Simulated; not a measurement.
The reference is CsPbBr3 in the cubic perovskite structure (space group Pm-3m, No. 221; a = 6.003 Å). Axes: x, y, z lie along the cube axes.

Computed with PBE, spin-orbit coupling left out, earlier PAW set.

Before the change:

- Band gap = 1.79 eV

Perturbation: uniaxial strain ε_yy = −1.07 %, all other strain components held at zero; the atoms relax in the strained cell.

Question: Estimate the effect on the energy relative to the base.

Answer: The energy increases by 0.7 meV/atom.

Question: How does this affect the band gap?

Answer: The band gap drops by 0.06 eV, from 1.79 eV to 1.73 eV.

Spin-orbit coupling, missing from the scalar runs, can matter with Pb. Stability against distortions was not tested. Many cubic perovskites are stable only at high temperature; tilts and polar distortions were not tested. This is not the structure that CsPbBr3 has at room temperature and ambient pressure.
